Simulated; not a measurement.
```yaml
crystal:
  lattice:
    - [2.76872, 0.00000, 0.00000]
    - [-1.38436, 2.39778, 0.00000]
    - [0.00000, 0.00000, 18.03448]
  atoms:
    - { symbol: Re, position: [0.00000, 0.00000, 0.99934] }
    - { symbol: Re, position: [0.33333, 0.66667, 0.12445] }
    - { symbol: Re, position: [0.66667, 0.33333, 0.24925] }
    - { symbol: Re, position: [0.00000, 0.00000, 0.37504] }
    - { symbol: Re, position: [0.33333, 0.66667, 0.49996] }
    - { symbol: Re, position: [0.66667, 0.33333, 0.62575] }
    - { symbol: Re, position: [0.00000, 0.00000, 0.75055] }
    - { symbol: Re, position: [0.33333, 0.66667, 0.87566] }
```

Level of theory: PBE (plane waves to 420 eV, PAW). Scalar-relativistic, without spin–orbit coupling. Its k-point mesh 27×27×6, Fermi–Dirac width 0.1 eV.

Q: This stack holds a planar fault. Which, and at what energy?

A: 1 × intrinsic fault in 3C of Re (in a parent form that need not be the stable one), layers hcccccch; about -390 mJ/m² each.
